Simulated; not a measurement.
Take PbTiO₃ in the cubic perovskite structure (space group Pm-3m, No. 221; a = 3.9350 Å) as the base.

Method: r2SCAN, scalar-relativistic without spin-orbit coupling.

Before the change:

The band gap is 1.92 eV and the pressure is 0.00 GPa. The hole mass is 0.24 mₑ along k, 0.76 mₑ across (at X).

Modification: the cell is scaled by 0.9932 in all directions, atoms relaxed at fixed cell.

**Question.** Estimate the effect on the band gap.

**Answer.** The band gap falls by 0.03 eV, from 1.92 eV to 1.89 eV.

**Question.** What happens to the energy relative to the base?

**Answer.** The energy goes up by 3.1 meV/atom.

**Question.** What does the calculation give for the pressure after the change?

**Answer.** The pressure goes from zero to 4.13 GPa.

**Question.** Estimate the effect on the hole mass.

**Answer.** The hole mass stays 0.24 mₑ along k, 0.76 mₑ across (at X).

Spin-orbit coupling, missing from the scalar runs, can matter with Pb. The cells carry an imposed strain or load. Effective masses come from finite differences of ±0.01 Å⁻¹. Along k means along the line from Γ to the band edge. Whether these cells are dynamically stable was not tested. The final runs are not spin-polarised. Many cubic perovskites are stable only at high temperature; tilts and polar distortions were not tested. This is not the structure that PbTiO3 has at room temperature and ambient pressure.
